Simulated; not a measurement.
The parent structure is AlIr in the CsCl type structure (space group Pm-3m, No. 221; a = 2.9897 Å; a cell from a computed database, its experimental status unchecked; relaxed with 0.1 eV smearing).

The change: every lattice vector is shortened by 4.27 %, atoms relaxed at fixed cell.

Levels (PAW): PBEsol (420 eV, spin-orbit coupling left out); PBEsol+SOC (420 eV, spin-orbit coupling included).

The geometry is relaxed with PBEsol.

```
Item                Value
---------------  --------
PBEsol pressure  43.3 GPa
```

Problem. How does going to PBEsol+SOC change the pressure?

Solution. The pressure shrinks by 0.3 GPa (43.3 GPa → 43.0 GPa).

Single points use the geometry relaxed with PBEsol. The spin-orbit shifts are approximate. The cells carry an imposed strain or load. Whether these cells are dynamically stable was not tested. The runs without spin-orbit coupling are not spin-polarised.
